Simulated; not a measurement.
Effect of biaxial strain −1.00 %, plane normal [001], relaxed out of plane on MoSi2

Base system: MoSi2 (space group I4/mmm, No. 139; a = 3.1740 Å, c = 7.7787 Å; relaxed with 0.1 eV smearing). Axes: x, y, z lie along a, b, c of the conventional cell.

It is then changed as follows: biaxial strain −1.00 %, plane normal [001], relaxed out of plane (Cartesian); in-plane vectors clamped, the third vector and the atoms free.

Computed with LDA, PAW, 420 eV (scalar-relativistic without spin-orbit coupling). Γ-centred 25×25×25 mesh, Fermi–Dirac width 0.1 eV.

```tsv
quantity	base	changed	shift
volume per atom	13.06 Å³	12.85 Å³	-0.21 Å³
shortest interatomic distance	4.845 bohr	4.853 bohr	+0.0087 bohr
energy relative to the base (free energy F)	0 meV/atom	+4.3 meV/atom	+4.3 meV/atom
pressure (mean of the normal stresses, compression positive)	0.0 GPa	3.6 GPa	+3.6 GPa
band gap	zero	zero	–
out-of-plane strain	–	+0.39 %	–
ratio −ε⊥/ε∥	–	0.39	–
mean in-plane stress (compression positive)	–	+5.3 GPa	–
```

The shortest distance is Si–Si in the base but Mo–Si in the strained cell, so its shift is not the stretch of one bond; the Mo–Si bond itself shortens.

No phonon test of stability was made. All final runs are without spin polarisation.
